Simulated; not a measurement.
Start from Ga2O3 in the corundum structure (space group R-3c, No. 167; a = 5.058 Å, c = 13.623 Å (hexagonal axes)). Axes: x lies along a and z along c of the hexagonal cell.

Level of theory: PBE/PAW, scalar-relativistic without spin-orbit coupling.

Base values:

```
Item                  Result
-------------------  -------
Band gap             2.40 eV
Smallest direct gap  2.63 eV
```

It is then changed as follows: tensor shear ε_xz = +0.80 % (engineering shear γ = 0.0160), atoms relaxed at fixed cell.

**Question.** What happens to the energy relative to the base?

**Answer.** The energy increases by 0.6 meV/atom.

**Question.** Estimate the effect on the band gap.

**Answer.** The band gap rises by 0.013 eV (2.40 eV → 2.42 eV).

**Question.** Estimate the effect on the smallest direct gap.

**Answer.** The smallest direct gap stays 2.63 eV.

**Question.** What happens to the stress?

**Answer.** The stress (xx, yy, zz, yz, xz, xy; compression positive) is (0.06, 0.04, 0.07, -0.01, -1.13, -0.27) GPa.

The cells carry an imposed strain or load. No phonon test of stability was made.
